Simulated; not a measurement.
Terminations of the (111) surface of fcc Cu, measured from the surface 'clean 1x1'. Atoms come from or go to: Bi: rhombohedral Bi, Br: ½ Br2(g), Co: hcp Co, ferromagnetic, Cu: fcc Cu, F: ½ F2(g), Ge: germanium, Mg: hcp Mg, Pd: fcc Pd, S: ⅛ S8(g), Sb: rhombohedral Sb, Se: trigonal Se, Zn: hcp Zn. ΔE is the energy of forming the row's surface from that one (negative: more stable at these reservoirs); the vacuum level's shift is aligned on the shared bottom. No zero-point or thermal terms. These are constructed structures in small cells; real faces may alloy, dewet or reconstruct in larger ones, and not all known structures of the face are among them. Slabs of about 11 Å, Fermi-Dirac smearing of 0.1 eV. Bottom of the slabs: a bare face, its two planes held. Relaxed from the named starts with such symmetry as they have, on meshes of like density; energies extrapolated to zero smearing; spin only where a row says so; no spin-orbit coupling, no U. Brackets mark spin-polarised runs, whose order is one that fits the cell. A dash marks a value that is undefined for that row (no clear gap, or no work function of a gapped slab) or was not read reliably on its mesh.

All values below come from PBE (plane waves to 420 eV, PAW).

```csv
surface,atoms added per 1x1,ΔE per 1x1 (eV),shift of the vacuum level (eV),work function (eV)
"(√3x√3)R30° layer of Br, one a cell, on the site that continues the host's stacking",+0.333 Br,-0.58,0.23,5.02
a pseudomorphic layer of Mg in the other hollow,+1 Mg,…,-0.72,4.07
a layer of Pd in place of the second plane,"-1 Cu, +1 Pd",0.03,0.15,4.93
"(√3x√3)R30° layer of S, one a cell, on the site that continues the host's stacking",+0.333 S,-0.44,1.00,5.79
"p(2x2) layer of Se, one a cell, on the site that continues the host's stacking",+0.25 Se,-0.35,0.38,5.17
"(√3x√3)R30° layer of Bi, one a cell, on the site that continues the host's stacking",+0.333 Bi,-0.12,-0.68,4.10
one row in 2 of the top plane missing,-0.5 Cu,0.25,-0.67,4.12
"(√3x√3)R30° layer of Sb, one a cell, on the site that continues the host's stacking",+0.333 Sb,-0.12,-0.25,4.54
a pseudomorphic layer of Ge in the host's stacking,+1 Ge,…,-0.87,3.94
a pseudomorphic layer of Zn in the host's stacking,+1 Zn,…,-0.37,4.42
"a layer of Co in place of the second plane [spin, 1.6 μB a cell]","+1 Co, -1 Cu",…,0.00,4.77
"(√3x√3)R30° layer of F, one a cell, on the site that continues the host's stacking",+0.333 F,-0.94,1.15,5.94
```

Q: Complete the blanks.

A: 
- a pseudomorphic layer of Mg in the other hollow, ΔE per 1x1 (eV): 0.54
- a pseudomorphic layer of Ge in the host's stacking, ΔE per 1x1 (eV): 0.30
- a pseudomorphic layer of Zn in the host's stacking, ΔE per 1x1 (eV): -0.32
- a layer of Co in place of the second plane [spin, 1.6 μB a cell], ΔE per 1x1 (eV): 0.34
